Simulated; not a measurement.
SnS2, point defects

Consider a 9-atom supercell of SnS$_{2}$ in the CdI2 type structure (space group P-3m1, No. 164; a = 3.6695 Å, c = 5.8076 Å; layered, stacked along the Cartesian z axis) at its relaxed geometry.

One neutral defect a cell, atoms relaxed at fixed cell.

The values are results of Kohn–Sham DFT with the PBE-D3(BJ) functional, run with PAW and 420 eV plane waves, spin-orbit coupling left out, earlier PAW set, not measurements.

```csv
case,largest displacement of a host atom from its site in the perfect cell,pressure
perfect supercell,–,0.0 GPa
"Sn on a S site (antisite), symmetric start",0.21 Å,2.5 GPa
S interstitial (started 2.55 Å from the nearest host atom),0.81 Å,7.7 GPa
Pb on a S site,0.46 Å,[?]
Li interstitial (started 2.55 Å from the nearest host atom),[?],2.5 GPa
```

Question: Complete the table.

Answer: 
- Pb on a S site, pressure: 5.0 GPa
- Li interstitial (started 2.55 Å from the nearest host atom), largest displacement of a host atom from its site in the perfect cell: 0.19 Å

Other magnetic orders, which the real material may have, were not ruled out. The cell is small, so the values are those of an ordered compound at a high defect concentration; dilute-limit values will differ. The mesh was chosen for an insulator and is coarse for the gapless case. Defects with a symmetric start kept the site's symmetry and may sit on a saddle; the others started slightly shaken. Starting moments died away, wholly or in part, for Sn on a S site (antisite), S interstitial (started 2.55 Å from the nearest host atom), Pb on a S site and Li interstitial (started 2.55 Å from the nearest host atom); another magnetic solution may exist.
